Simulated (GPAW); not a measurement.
GPAW run on a sheet of CdI₂ (3 atoms in the cell): self-consistent single point.

Method of the run: PBEsol, GPAW PAW datasets PBEsol (made by gpaw-setup) (plane waves; GPAW).

```yaml
crystal:
  lattice:
    - [4.24000, 0.00000, 0.00000]
    - [-2.12000, 3.67195, 0.00000]
    - [0.00000, 0.00000, 17.44736]
  atoms:
    - { symbol: Cd, position: [0.00030, 0.98927, 0.50256] }
    - { symbol: I, position: [0.33322, 0.66715, 0.59224] }
    - { symbol: I, position: [0.66648, 0.34358, 0.40520] }
```

Reference input (self-consistent single point, DFT PBE, plane waves, GPAW PAW datasets PBE (gpaw-data 1.0.1)): mode = pw; ecut = 600 eV; xc = PBE; kpts = 6 6 1; mesh shift (steps) = 0 0 0; occupations.name = fermi-dirac; occupations.width = 0.1 eV; nbands = -9; symmetry.symmorphic = false; symmetry.tolerance = 0.0005; maxiter = 100. This run's input differs from it in these lines:

```diff
@@ -14,6 +14,7 @@
 calc = GPAW(mode=PW(600),
-            xc='PBE',
+            xc='PBEsol',
             kpts={'size': (6, 6, 1), 'gamma': True},
             occupations=FermiDirac(0.1),
-            nbands=-9,
+            nbands=-6,
+            convergence={'bands': -4},
             symmetry={'symmorphic': False, 'tolerance': 0.0005},
```

Its files differ too (potentials: GPAW PAW datasets PBEsol (made by gpaw-setup)).

Output, abridged:

```
     iter     time        total  log10-change:
                         energy   eigst   dens
iter:   1 --:--:--    -6.770215   +0.02
iter:   2 --:--:--    -6.700331   -0.80  -1.34
iter:   3 --:--:--    -6.494103   -1.33  -1.38
iter:   4 --:--:--    -6.504297   -2.13  -1.60
iter:   5 --:--:--    -6.468231   -2.31  -1.69
iter:   6 --:--:--    -6.467982   -2.80  -2.10
iter:   7 --:--:--    -6.461809c  -3.25  -2.23
iter:   8 --:--:--    -6.461885c  -3.50  -2.56
iter:   9 --:--:--    -6.460743c  -4.22  -2.71
iter:  10 --:--:--    -6.460727c  -5.50  -3.19
iter:  11 --:--:--    -6.460673c  -4.86  -3.22
iter:  12 --:--:--    -6.460683c  -5.78  -3.64
iter:  13 --:--:--    -6.460676c  -6.86  -3.90
iter:  14 --:--:--    -6.460670c  -6.83  -3.94
iter:  15 --:--:--    -6.460666c  -6.56  -3.99
iter:  16 --:--:--    -6.460664c  -6.94  -4.22c
iter:  17 --:--:--    -6.460663c  -7.42c -4.30c
Converged after 17 iterations.

Dipole moment: (-0.620202, 1.021491, 0.034382) |e|*Ang

Energy contributions relative to reference atoms: (reference = -539022.310916)

Kinetic:        +23.551958
Potential:      -20.862736
External:        +0.000000
XC:              -9.175483
Entropy (-ST):   -0.000003
Local:           +0.025599
SIC:             +0.000000
--------------------------
Free energy:     -6.460665
Extrapolated:    -6.460663

Showing only first 2 kpts
 Kpt  Band  Eigenvalues  Occupancy
  0    11     -2.75568    2.00000
  0    12     -2.72264    2.00000
  0    13      0.21284    0.00000
  0    14      1.59071    0.00000

  1    11     -3.38866    2.00000
  1    12     -2.74422    2.00000
  1    13      0.76090    0.00000
  1    14      2.25354    0.00000

Fermi level: -1.40080

Gap: 2.535 eV
Transition (v -> c):
   [... lines left out ...]
Direct gap: 2.731 eV
Transition at: (s=0, k=19, n=12, [0.50, 0.50, 0.00])
Energy (eV): -6.460663

Forces in eV/Ang:
  0 Cd   -0.08617    0.15902   -0.40251
  1 I     0.04707   -0.06450    0.54887
  2 I     0.03836   -0.09318   -0.15133

Stress tensor:
    -0.002242     0.000154    -0.000032
     0.000154    -0.001916    -0.000211
    -0.000032    -0.000211    -0.004068
Stress (GPa, Voigt): [-0.3593 -0.307  -0.6518 -0.0338 -0.005   0.0247]
```

The run converged in 17 iterations. GPAW prints stress with tension positive. Against the reference run the largest force goes from 0.893 to 0.555 eV/Å.

The starting cell was generated: these elements placed on a structure prototype, without a prior relaxation; it need not be a known phase or ordering of this composition. Its atoms were displaced at random. Spin-orbit coupling is off.

Cost on one core of a shared machine: roughly 80 s.
